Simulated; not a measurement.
Start of a relaxation of (Ga,In)(As,Sb) alloy cell Ga8In8As9Sb7 (zinc blende start), prepared with a machine-learned potential:

```xyz
32
Lattice="-6.1685 6.1720 6.1688 6.1688 -6.1720 6.1691 6.1685 6.1720 -6.1688" Properties=species:S:1:pos:R:3 pbc="T T T"
In     6.1618     3.0790    -3.2508
Ga     6.1641     0.0058     0.1242
In     6.2584    -2.9982     3.0267
Ga     3.0085     6.0889    -3.1215
Ga    -0.0032     0.0064     0.1267
In     2.9946     3.1738     0.0580
Ga     3.0923     0.0075     2.9561
In     6.1618     3.0778     2.9188
In     3.0912    -3.0930     6.3355
Ga     0.0758     6.0889     0.0371
In    -0.0067     3.0799     2.9234
Ga     3.0889     6.1777     2.9605
Ga    -0.0078     0.0075     6.2973
In     3.0913     3.0799     6.3301
Ga    -3.0810     6.1784     2.9577
In    -3.0773     3.0778     6.3347
Sb     1.5423    -1.4241     4.6267
As     7.7245     1.3845     1.5670
As     1.5421     4.7522    -1.5422
Sb    -1.5628     1.4015     4.6163
As     1.5641     1.4407     1.5190
As     4.6014     4.7396     1.5214
Sb     4.6473     1.4015     4.6372
Sb    -4.6264     4.7407     4.6266
As    -1.5162     4.7773     1.5174
As     1.5285     7.5565     1.5177
Sb     1.5423     4.7457     4.6267
Sb     4.6490    -4.7239     4.6091
As     1.5205     1.4407     7.7344
As     4.6005     4.7773    -4.6018
Sb     4.6040     1.4481    -1.5244
As     4.6517    -1.4324     1.5633
```

Method: PBE (plane waves to 420 eV, PAW). Spin–orbit coupling is left out. Its k-point mesh 3×3×3, Fermi–Dirac width 0.01 eV.

Held fixed: nothing of the cell; free forces relaxed under 0.03 eV/Å.

Q: What does it relax into, and how much energy is released?

A: The energy falls by 0.113 eV, and the end has space group C2, which the start had and the run cannot lower.

```xyz
32
Lattice="-6.1472 6.2005 6.1622 6.1536 -6.2005 6.1685 6.1472 6.2005 -6.1622" Properties=species:S:1:pos:R:3 pbc="T T T"
In     6.1546     3.0823    -3.1991
Ga     6.1439     0.0065     0.1174
In     6.2194    -3.0241     3.0694
Ga     3.0004     6.1337    -3.0990
Ga    -0.0159     0.0003     0.1187
In     3.0078     3.1764     0.0180
Ga     3.0747     0.0159     2.9672
In     6.1350     3.1070     2.9698
In     3.0726    -3.1182     6.2866
Ga     0.0732     6.1337     0.0179
In    -0.0096     3.0898     2.9755
Ga     3.0832     6.2070     2.9701
Ga     0.0052     0.0159     6.2825
In     3.0896     3.0898     6.2742
Ga    -3.0577     6.2008     2.9624
In    -3.0550     3.1070     6.2798
Sb     1.5400    -1.4437     4.6248
As     7.6826     1.4066     1.5770
As     1.5368     4.7655    -1.5406
Sb    -1.5530     1.4234     4.6264
As     1.5394     1.4548     1.5132
As     4.5928     4.7696     1.5160
Sb     4.6329     1.4234     4.6232
Sb    -4.6104     4.7578     4.6217
As    -1.5118     4.7641     1.5095
As     1.5446     7.6071     1.5105
Sb     1.5400     4.7565     4.6248
Sb     4.6284    -4.7458     4.6234
As     1.5405     1.4548     7.7364
As     4.5854     4.7641    -4.5906
Sb     4.5988     1.4547    -1.5359
As     4.6344    -1.4309     1.5714
```
